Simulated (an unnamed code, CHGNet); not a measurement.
# Segregation of C: Si (diamond structure), Σ9 (114) [1-10] symmetric tilt

One C atom replaces one Si atom in a bicrystal of 63 atoms (one solute to 63 Å² of one boundary, a high coverage); atoms relaxed, cell held. Energies count from the site farthest from both boundaries, which lies only 5.2 Å away; negative means that the solute is drawn to the site. The cell is neutral with an even number of electrons, and was run without spin.

Levels: PBE (unnamed code, plane waves, PAW) and the machine-learned potential CHGNet 0.3.0. Spin-orbit coupling is left out. Each level relaxes the atoms on its own, and with the solute at the farthest site the two end in different atomic arrangements at one of the boundaries, so the columns differ through structure as well as through energy.

```json
[
 {"distance (Å)": "0.01", "PBE (eV)": "-0.69", "CHGNet (eV)": "-0.19"},
 {"distance (Å)": "0.26", "PBE (eV)": "-0.43", "CHGNet (eV)": "0.47"},
 {"distance (Å)": "0.98", "PBE (eV)": "-0.35", "CHGNet (eV)": "0.12"},
 {"distance (Å)": "1.94", "PBE (eV)": "0.36", "CHGNet (eV)": "0.74"},
 {"distance (Å)": "5.16", "PBE (eV)": "0.00", "CHGNet (eV)": "0.00"}
]
```
